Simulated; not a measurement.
Starting structure for S on the 1x1 (110) surface of bcc W, one in a 2x2 cell, started at the site 'hollow W-W-W'.

```xyz
17
Lattice="5.5154 0.0000 0.0000 -1.8385 5.1999 0.0000 0.0000 0.0000 26.0000" Properties=species:S:1:pos:R:3 pbc="T T T"
W      0.9192     1.3000     9.6951
W      0.0000     3.8999     9.6951
W      3.6769     1.3000     9.6951
W      2.7577     3.8999     9.6951
W      0.0000     0.0000    11.8698
W     -0.9192     2.6000    11.8698
W      2.7577     0.0000    11.8698
W      1.8385     2.6000    11.8698
W      0.9192     1.3000    14.1302
W      0.0000     3.8999    14.1302
W      3.6769     1.3000    14.1302
W      2.7577     3.8999    14.1302
W      0.0000     0.0000    16.3049
W     -0.9192     2.6000    16.3049
W      2.7577     0.0000    16.3049
W      1.8385     2.6000    16.3049
S      0.4596     1.6250    18.4649
```

Level of theory: PBE (plane waves to 420 eV, PAW).

Model: 17-atom slab, 6.6 Å thick at the start under the adsorbate (thin: gaps and levels are the slab's own), 6x6x1 mesh, Fermi-Dirac 0.1 eV, dipole correction, 8 atoms held, the rest relaxed; start symmetry kept, larger cells not searched; no spin, no spin-orbit, no U, no dispersion correction. Held atoms (counted from 1): 1, 2, 3, 4, 5, 6, 7, 8.

**Question.** Which atoms move most when this structure relaxes, how far, and what energy is gained?

**Answer.** the energy falls by 1.01 eV. At the end it is bonded to 4 W. In PBE it is, or lies within 0.03 eV of, the lowest of the starts that converged. Moves over a fifth of the largest (Å, atoms counted from 1):

| atom | Δx | Δy | Δz |
|---|---|---|---|
| S17 | 0.47 | -0.33 | -0.45 |

Path of the relaxation:

```csv
step,E − E_final (eV),largest force component (eV/Å)
1,1.007,3.426
2,0.280,1.936
3,0.051,0.211
4,0.039,0.196
6,0.006,0.100
7,0.000,0.027
8,0.000,0.026
9,0.000,0.016
```
